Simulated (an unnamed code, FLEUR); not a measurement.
A FLEUR input for a self-consistent single point of ZrSe (P-6m2, 2 atoms in the cell) (DFT, LDA (Perdew-Zunger), all-electron FLAPW (FLEUR), scalar-relativistic valence):

Input of the input generator:

```
ZrSe
&input film=f /
6.8208361221 -0.0000004878 0.0000000000
-3.4104176386 5.9070176007 0.0000000000
0.0000000000 0.0000000000 6.9184120642
1.0
1.0 1.0 1.0

2
40 -0.0000001667 0.0000001667 0.0000000000
34 0.3333331667 0.6666668333 0.5000000000

&comp jspins=1 /
&exco xctyp='pz' /
&kpt div1=7 div2=7 div3=6 gamma=t /
&end /
```

```xml
<?xml version="1.0" encoding="UTF-8" standalone="no"?>
<fleurInput fleurInputVersion="0.39">
   <comment>
      ZrSe                                                                                                
   </comment>
   <calculationSetup>
      <cutoffs Kmax="4.1" Gmax="16.4" GmaxXC="16.4" numbands="0"/>
      <scfLoop itmax="80" minDistance="0.00001" maxIterBroyd="25" imix="Anderson" alpha="0.05" precondParam="0.0" spinf="2.0"/>
      <coreElectrons ctail="T" frcor="F" kcrel="0" coretail_lmax="0"/>
      <xcFunctional name="pz" relativisticCorrections="F"/>
      <magnetism jspins="1"/>
      <soc l_soc="F" theta="0.0" phi="0.0" spav="F"/>
      <expertModes spex="0" secvar="F"/>
      <geometryOptimization l_f="T" forcealpha="1.0" forcemix="BFGS" epsdisp="0.00001" epsforce="0.00001"/>
      <ldaU l_linMix="F" mixParam="0.05" spinf="1.0"/>
   </calculationSetup>
   <cell>
      <bzIntegration valenceElectrons="28.0" mode="hist" fermiSmearingEnergy="0.00499791">
         <kPointListSelection listName="default-1"/>
         <!-- k-points included here -->
         <xi:include xmlns:xi="http://www.w3.org/2001/XInclude" href="kpts.xml"> </xi:include>
      </bzIntegration>
      <!-- symmetry operations included here -->
      <xi:include xmlns:xi="http://www.w3.org/2001/XInclude" href="sym.xml"> </xi:include>
      <bulkLattice scale="1.0">
         <bravaisMatrix>
            <row-1>    6.8208361221000002    -0.0000004878000000     0.0000000000000000</row-1>
            <row-2>   -3.4104176385999998     5.9070176006999997     0.0000000000000000</row-2>
            <row-3>    0.0000000000000000     0.0000000000000000     6.9184120642000000</row-3>
         </bravaisMatrix>
      </bulkLattice>
   </cell>
   <atomSpecies>
      <species name="Zirconium (Zr)" element="Zr" atomicNumber="40">
         <mtSphere radius="2.45" gridPoints="847" logIncrement="0.015"/>
         <atomicCutoffs lmax="10" lnonsphr="8"/>
         <electronConfig flipSpins="F">
            <coreConfig>(1s1/2) (2s1/2) (2p1/2) (2p3/2) (3s1/2) (3p1/2) (3p3/2) (3d3/2) (3d5/2)</coreConfig>
            <valenceConfig>(4s1/2) (4p1/2) (4p3/2) (5s1/2) (4d3/2) (4d5/2)</valenceConfig>
            <stateOccupation state="(4d3/2)" spinUp="0.4" spinDown="0.4"/>
            <stateOccupation state="(4d5/2)" spinUp="0.6" spinDown="0.6"/>
         </electronConfig>
         <energyParameters s="5" p="5" d="4" f="4"/>
         <lo type="SCLO" l="0" n="4" eDeriv="0"/>
         <lo type="SCLO" l="1" n="4" eDeriv="0"/>
      </species>
      <species name="Selenium (Se)" element="Se" atomicNumber="34">
         <mtSphere radius="2.45" gridPoints="847" logIncrement="0.015"/>
         <atomicCutoffs lmax="10" lnonsphr="8"/>
         <electronConfig flipSpins="F">
            <coreConfig>(1s1/2) (2s1/2) (2p1/2) (2p3/2) (3s1/2) (3p1/2) (3p3/2)</coreConfig>
            <valenceConfig>(4s1/2) (3d3/2) (3d5/2) (4p1/2) (4p3/2)</valenceConfig>
            <stateOccupation state="(4p1/2)" spinUp="0.6666666666667" spinDown="0.6666666666667"/>
            <stateOccupation state="(4p3/2)" spinUp="1.3333333333333" spinDown="1.3333333333333"/>
         </electronConfig>
         <energyParameters s="4" p="4" d="3" f="4"/>
      </species>
   </atomSpecies>
   <atomGroups>
      <atomGroup species="Zirconium (Zr)">
         <relPos label="                   1">.0000000000 .0000000000 .0000000000</relPos>
         <force calculate="T" relaxXYZ="TTT"/>
      </atomGroup>
      <atomGroup species="Selenium (Se)">
         <relPos label="                   2">1.000/3.000 -1.000/3.000 1.000/2.000</relPos>
         <force calculate="T" relaxXYZ="TTT"/>
      </atomGroup>
   </atomGroups>
   <output dos="F" band="F" slice="F">
      <checks vchk="F" cdinf="F"/>
      <bandDOS minEnergy="-.5*Htr" maxEnergy="0.5*Htr" sigma="0.015" storeEVData="T"/>
      <vacuumDOS vacdos="F" integ="F" star="F" nstars="0" locx1="0.0" locy1="0.0" locx2="0.0" locy2="0.0" nstm="0" tworkf="0.0"/>
      <unfoldingBand unfoldBand="F" supercellX="1" supercellY="1" supercellZ="1"/>
      <plotting iplot="0" polar="F">
         <plot TwoD="T" vec1="  1.0  0.0  0.0" vec2="  0.0  1.0  0.0" vec3="  0.0  0.0  1.0" zero="  0.0  0.0  0.0" file="plot"/>
      </plotting>
      <chargeDensitySlicing numkpt="0" minEigenval="0.0" maxEigenval="0.0" nnne="0" pallst="F"/>
      <specialOutput eonly="F"/>
      <magneticCircularDichroism mcd="F" energyLo="-10.0" energyUp="0.0"/>
   </output>
  <!-- We include the file relax.xml here to enable relaxations (see documentation) -->
  <xi:include xmlns:xi="http://www.w3.org/2001/XInclude" href="relax.xml"> <xi:fallback/> </xi:include>
</fleurInput>
```

### Question
Give the unnamed-code input for the same structure, mesh, smearing and functional.

### Answer
This is the input that was run; spellings and numerical settings could be chosen otherwise.

Unnamed-code input:
```yaml
# ZrSe
crystal:
  lattice:
    - [3.609431, 0.000000, 0.000000]
    - [-1.804715, 3.125859, 0.000000]
    - [0.000000, 0.000000, 3.661066]
  atoms:
    - { symbol: Zr, position: [0.000000, 0.000000, 0.000000] }
    - { symbol: Se, position: [0.333333, 0.666667, 0.500000] }
kpoints:
  mp_grid: { grid: [7, 7, 6] }
hamiltonian:
  xc: lda
  pseudopotentials: { paw: { folder: ./paw }, kind: paw }
scf:
  occupations: { method: fermi_dirac, width: 0.01 Ry }
output:
  forces: true
  eigenvalues: true
  stress: true
```

Basis, cutoffs, solver keys and any potentials are the target program's own. This input uses DFT, LDA (PW92), plane waves, PAW files made with PBE. LDA parametrisations can differ slightly between programs. The width in Ry is rounded to four decimals.

The starting cell comes from a database of computed structures (which also holds hypothetical and non-ambient phases and stackings), without a prior relaxation at this level. Its lattice was rescaled by a random factor within 2.5 % of one.
